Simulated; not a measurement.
Starting structure for the (100) surface of Ti3AlC in its 1x1 cell (cut with top plane C + 2 Ti, bottom plane C + 2 Ti).

```
CELL_PARAMETERS angstrom
      4.17900     0.00000     0.00000
      0.00000     4.17900     0.00000
      0.00000     0.00000    27.50000
ATOMIC_POSITIONS crystal
  C  0.50000 0.50000 0.34804
  Ti 0.00000 0.50000 0.34804
  Ti 0.50000 0.00000 0.34804
  Al 0.00000 0.00000 0.42402
  Ti 0.50000 0.50000 0.42402
  C  0.50000 0.50000 0.50000
  Ti 0.00000 0.50000 0.50000
  Ti 0.50000 0.00000 0.50000
  Al 0.00000 0.00000 0.57598
  Ti 0.50000 0.50000 0.57598
  C  0.50000 0.50000 0.65196
  Ti 0.00000 0.50000 0.65196
  Ti 0.50000 0.00000 0.65196
```

Calculation: PBE (plane waves to 420 eV, PAW).

Model: 13-atom slab, C3Al2Ti8, 8.4 Å thick at the start (thin: gaps and levels are the slab's own), 8x8x1 mesh, Fermi-Dirac 0.1 eV, dipole correction, all atoms relaxed; held to the start's symmetry, so lower structures may exist; no spin, no spin-orbit, no U.

Question: Which atoms move most when this structure relaxes, how far, and what energy is gained?

Answer: the energy falls by 0.55 eV. Moves over a fifth of the largest (Å, atoms counted from 1):

```csv
atom,Δx,Δy,Δz
C1,0.00,0.00,-0.16
Ti2,0.00,0.00,0.16
Ti3,0.00,0.00,0.16
C11,0.00,0.00,0.16
Ti12,0.00,0.00,-0.16
Ti13,0.00,0.00,-0.16
```

Path of the relaxation:

| step | E − E_final (eV) | largest force component (eV/Å) |
|---|---|---|
| 1 | 0.553 | 1.564 |
| 2 | 0.152 | 1.166 |
| 3 | 0.064 | 0.587 |
| 4 | 0.001 | 0.071 |
| 5 | 0.000 | 0.005 |
